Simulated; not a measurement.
zinc blende GaSb, (001) cell, strained to InP +3.0% (held in plane at the lattice of InP strained by +3 %): strain -1.22 and -1.22 % in plane, +0.92 % along the normal after relaxing.

```yaml
crystal:
  lattice:
    - [4.34119, 0.00000, 0.00000]
    - [0.00000, 4.34119, 0.00000]
    - [0.00000, 0.00000, 6.27236]
  atoms:
    - { symbol: Ga, position: [0.00000, 0.00000, 0.00000] }
    - { symbol: Sb, position: [0.50000, 0.00000, 0.25000] }
    - { symbol: Ga, position: [0.50000, 0.50000, 0.50000] }
    - { symbol: Sb, position: [0.00000, 0.50000, 0.75000] }
```

Levels used, each named beside its values: PBE (plane waves to 420 eV, PAW); r2SCAN (plane waves to 500 eV, PAW); PBE with spin-orbit coupling (plane waves to 420 eV, PAW); HSE06 (plane waves to 420 eV, PAW). Geometries and values that name no level are of the first. Values not marked SOC have no spin–orbit coupling. Its k-point mesh 7×7×5, Fermi–Dirac width 0.01 eV. HSE06 ran on meshes of its own (5×5×3); its edges and gaps are taken over the mesh and over extra points off it, mostly where PBE has its edges.

All levels ran on one geometry.

```tsv
level	mesh	gap (eV)	valence edge over the mean potential (eV)	conduction edge (eV)
PBE	7×7×5	under 0.05	–	–
r2SCAN	7×7×5	0.18	2.21	2.39
HSE06	5×5×3	0.52	2.06	2.58
PBE+SOC	7×7×5	under 0.05	–	–
```
